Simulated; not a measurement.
Rh: response to strain

Start from Rh in the fcc (Cu type) structure (space group Fm-3m, No. 225; a = 3.802 Å; relaxed with 0.1 eV smearing). Axes: x, y, z lie along the cube axes.

Strains are applied to the cell and any free atomic positions relax; under biaxial strain the out-of-plane vector relaxes too.

All numbers come from an electronic-structure code, r2SCAN, PAW, cutoff 500 eV, no spin-orbit coupling.

Candidates:
(a) biaxial strain +2.00 %, plane normal [001], relaxed out of plane
(b) biaxial strain +3.00 %, plane normal [001], relaxed out of plane
(c) biaxial strain +1.50 %, plane normal [001], relaxed out of plane
(d) biaxial strain +1.00 %, plane normal [001], relaxed out of plane

Problem. Order them by out-of-plane strain, lowest first.

Solution. (b) biaxial strain +3.00 %, plane normal [001], relaxed out of plane (-2.67 %), (a) biaxial strain +2.00 %, plane normal [001], relaxed out of plane (-1.78 %), (c) biaxial strain +1.50 %, plane normal [001], relaxed out of plane (-1.34 %), (d) biaxial strain +1.00 %, plane normal [001], relaxed out of plane (-0.89 %)

No phonon test of stability was made. All final runs are without spin polarisation. Rh lies near a magnetic instability that expansion can trigger; it was not tested.
